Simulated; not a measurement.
Start from SiC in the wurtzite structure (space group P6_3mc, No. 186; a = 3.092 Å, c = 5.074 Å).

All numbers come from Kohn–Sham DFT with the PBE functional, run with PAW and 420 eV plane waves, scalar-relativistic without spin-orbit coupling.

Before the change:

The smallest direct gap comes out as 3.94 eV. The lattice parameter a is 3.092 Å and the electron mass is 0.27 mₑ along c, 0.44 mₑ across (at K). The width of the top valence band is 3.84 eV.

One thing is altered: cell and atoms relaxed at a pressure of 4.5 GPa.

Question: How does this affect the mean gap deformation potential ΔEg/Δln V (Eg being the indirect gap from Γ to K), smallest direct gap, lattice parameter a, electron mass and width of the top valence band?

Answer: The mean gap deformation potential ΔEg/Δln V amounts to +1.8 eV, so the indirect gap shrinks under compression; the smallest direct gap increases by 0.04 eV to 3.98 eV; the lattice parameter a drops by 0.021 Å, from 3.092 Å to 3.071 Å; the electron mass changes from 0.27 mₑ along c, 0.44 mₑ across (at K) to 0.26 mₑ along c, 0.44 mₑ across (at K); the width of the top valence band goes up by 0.06 eV to 3.90 eV.

Load acts through the strain it causes; cell and atoms are relaxed under it. Effective masses come from finite differences of ±0.01 Å⁻¹. No phonon test of stability was made.
